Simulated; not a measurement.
**GaNi: uniaxial strain ε_xx = −5.42 %**

Start from GaNi in the CsCl type structure (space group Pm-3m, No. 221; a = 2.874 Å; not spin-polarised; relaxed with 0.1 eV smearing). Axes: x, y, z lie along the cube axes.

The change: the cell is compressed by 5.42 % along x with no lateral relaxation; the atoms relax in the strained cell.

Computed with DFT with PBEsol, PAW potentials and a 420 eV plane-wave cutoff, spin-orbit coupling left out. Settings: 20×20×20 k-points, 0.1 eV Fermi–Dirac smearing.

The space group goes from Pm-3m (No. 221) to P4/mmm (No. 123) and the shortest interatomic distance shrinks by 4.41 pm to 244.4 pm. The energy goes up by 25 meV/atom and the pressure (mean of the normal stresses, compression positive) goes from zero to 11.3 GPa. The band gap is still zero and the stress (xx, yy, zz, yz, xz, xy; compression positive) comes out as (13.4, 10.3, 10.3, 0.0, 0.0, 0.0) GPa.

Final structure:

```
CELL_PARAMETERS angstrom
      2.71783     0.00000     0.00000
      0.00000     2.87358     0.00000
      0.00000     0.00000     2.87358
ATOMIC_POSITIONS crystal
  Ga 0.00000 0.00000 0.00000
  Ni 0.50000 0.50000 0.50000
```

Cost of the whole job for the changed cell (relaxation, final SCF and bands): around 40 core-seconds (rough).

No phonon test of stability was made. Starting moments died away, wholly or in part, for the base; another magnetic solution may exist. The final runs are not spin-polarised.
